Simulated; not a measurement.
A 65-atom cell of Mg interstitial in zinc-blende BN, charge +1, off equilibrium (a step of a relaxation). The numbers are results of PBE, PAW (plane waves to 420 eV), not measurements. 2×2×2 shifted k-points, spin-polarised from a moment of 1 μB. The relaxation began from the geometry relaxed at the charge before, with small random moves. Other starts of this defect can end lower.

```
65
Lattice="7.250 0.000 0.000 0.000 0.000 -7.250 0.000 7.250 0.000" Properties=species:S:1:pos:R:3 pbc="T T T"
B     -0.027     0.000     0.019
B     -0.204     1.819    -1.772
B      1.804     1.816     0.202
B      1.823    -0.194    -1.793
N      0.794     2.793    -0.804
N      0.819     0.819    -2.784
N      2.795     0.842    -0.826
N      2.814     2.831    -2.813
B     -0.057     3.665     0.036
B     -0.030     5.438    -1.812
B      1.810     5.458     0.036
B      1.839     3.842    -1.816
N      0.909     6.312    -0.889
N      0.890     4.568    -2.715
N      2.744     4.570    -0.881
N      2.736     6.317    -2.723
B     -0.064    -0.044    -3.656
B     -0.025     1.819    -5.432
B      1.842     1.849    -3.838
B      1.828    -0.016    -5.429
N      0.910     2.734    -4.557
N      0.896     0.915    -6.310
N      2.725     0.905    -4.570
N      2.737     2.750    -6.324
B     -0.036     3.626    -3.619
B      0.003     5.440    -5.439
B      1.820     5.447    -3.658
B      1.819     3.663    -5.430
N      0.898     6.344    -4.532
N      0.899     4.563    -6.326
N      2.721     4.566    -4.545
N      2.711     6.342    -6.326
B      3.663    -0.035     0.020
B      3.802     1.810    -1.824
B      5.431     1.823     0.033
B      5.442    -0.032    -1.805
N      4.573     2.746    -0.887
N      4.559     0.915    -2.725
N      6.316     0.907    -0.887
N      6.321     2.737    -2.736
B      3.630     3.652     0.024
B      3.639     5.444    -1.811
B      5.439     5.447     0.007
B      5.435     3.659    -1.797
N      4.549     6.348    -0.897
N      4.556     4.547    -2.727
N      6.328     4.560    -0.903
N      6.340     6.346    -2.721
B      3.634    -0.014    -3.630
B      3.668     1.829    -5.433
B      5.447     1.813    -3.648
B      5.437     0.000    -5.438
N      4.538     2.724    -4.538
N      4.553     0.922    -6.321
N      6.336     0.909    -4.527
N      6.335     2.739    -6.317
B      3.690     3.661    -3.668
B      3.619     5.446    -5.434
B      5.437     5.435    -3.627
B      5.446     3.641    -5.438
N      4.532     6.351    -4.528
N      4.525     4.540    -6.343
N      6.346     4.534    -4.525
N      6.341     6.351    -6.337
Mg     1.793     1.820    -1.839
```

### Question
Which atoms (counted from 1) feel the largest forces, and how much energy is released by the end of this relaxation?

### Answer

```tsv
atom	Fx	Fy	Fz	size (eV/Å)
N6	-0.96	-0.87	-0.59	1.43
B34	0.02	1.02	0.92	1.37
Mg65	0.38	1.08	0.66	1.32
B3	0.73	0.65	-0.79	1.26
N39	-0.58	-0.68	0.46	1.00
B2	-0.15	0.87	-0.37	0.96
```
Relaxation lowers the energy by 1.11 eV.
